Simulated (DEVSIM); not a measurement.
Device: abrupt In0.49Ga0.51P p-n junction, at 250 K.

| layer (left to right) | material | thickness (μm) | Nd (cm⁻³) | Na (cm⁻³) | τn (s) | τp (s) |
|---|---|---|---|---|---|---|
| 1 | In0.49Ga0.51P | 0.440 | - | 3.7e17 | 3.9e-10 | 3.9e-10 |
| 2 | In0.49Ga0.51P | 13.0 | 1.9e16 | - | 3.9e-10 | 3.9e-10 |

Left contact: ohmic. Right contact: ohmic. Voltage is applied to the left contact. Recombination: SRH at mid-gap. Mobility is μmin + (μ − μmin)/(1 + (N/Nref)^α).

This is a model device: material constants are rounded textbook-type values typed into the input, and sizes, dopings and lifetimes were drawn at random. Values at 300 K; Nc and Nv go as T^1.5, mobilities as T to minus their exponent, the gap by Varshni's rule with the affinity fixed. The table also holds parameters that only a changed run uses.

```
parameter         In0.49Ga0.51P
----------------  -------------
gap (eV)                   1.89
affinity (eV)                 4
permittivity               11.8
Nc (cm⁻³)                  9e17
Nv (cm⁻³)                1.3e19
μn (cm²/Vs)                1500
μp (cm²/Vs)                  80
μn,min                      400
μp,min                       15
Nref,n                     2e16
Nref,p                   1.5e17
αn                          0.7
αp                          0.8
T exponent of μn           1.66
T exponent of μp              2
Cn (cm⁶/s)                3e-30
Cp (cm⁶/s)                3e-30
Varshni α (eV/K)         0.0005
Varshni β (K)               250
```

DEVSIM, 1D drift-diffusion, Boltzmann statistics, complete ionisation; no tunnelling, impact ionisation, image-force lowering or self-heating.

Base results: largest field in the device at zero bias (V/cm) 98000; dark forward voltage at 100 A/cm² (V) 1.715; potential step across the device at zero bias (V) 1.761; dark forward voltage at 1 A/cm² (V) 1.556.

**Question.** What follows from this one change: thickness of layer 2 13 → 22 μm?

**Answer.** largest field in the device at zero bias little changed (98000 V/cm); dark forward voltage at 100 A/cm² 1.715 → 1.739 V; potential step across the device at zero bias little changed (1.761 V); dark forward voltage at 1 A/cm² little changed (1.556 V).

**Question.** What follows from this one change: constant mobility in place of the doping-dependent one?

**Answer.** largest field in the device at zero bias little changed (98000 V/cm); dark forward voltage at 100 A/cm² 1.715 → 1.691 V; potential step across the device at zero bias little changed (1.761 V); dark forward voltage at 1 A/cm² 1.556 → 1.551 V.
